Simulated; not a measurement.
**A computed series for ZrSe2: response to strain**

Take ZrSe₂ in the CdI2 type structure (space group P-3m1, No. 164; a = 3.660 Å, c = 5.841 Å; layered, stacked along the Cartesian z axis; relaxed with 0.1 eV smearing) as the base. Axes: x lies along a and z along c of the hexagonal cell.

Strains are applied to the cell and any free atomic positions relax; under biaxial strain the out-of-plane vector relaxes too.

The values are results of PBEsol-D3(BJ) (PAW, no spin-orbit coupling), not measurements.

Candidates:
(a) biaxial strain −3.00 %, plane normal [001], relaxed out of plane
(b) biaxial strain −0.50 %, plane normal [001], relaxed out of plane
(c) biaxial strain +1.00 %, plane normal [001], relaxed out of plane
(d) biaxial strain +1.50 %, plane normal [001], relaxed out of plane

Task: Order them by out-of-plane strain, lowest first.

Result: (d) biaxial strain +1.50 %, plane normal [001], relaxed out of plane (-0.61 %), (c) biaxial strain +1.00 %, plane normal [001], relaxed out of plane (-0.41 %), (b) biaxial strain −0.50 %, plane normal [001], relaxed out of plane (+0.21 %), (a) biaxial strain −3.00 %, plane normal [001], relaxed out of plane (+1.25 %)

Whether these cells are dynamically stable was not tested. All final runs are without spin polarisation.
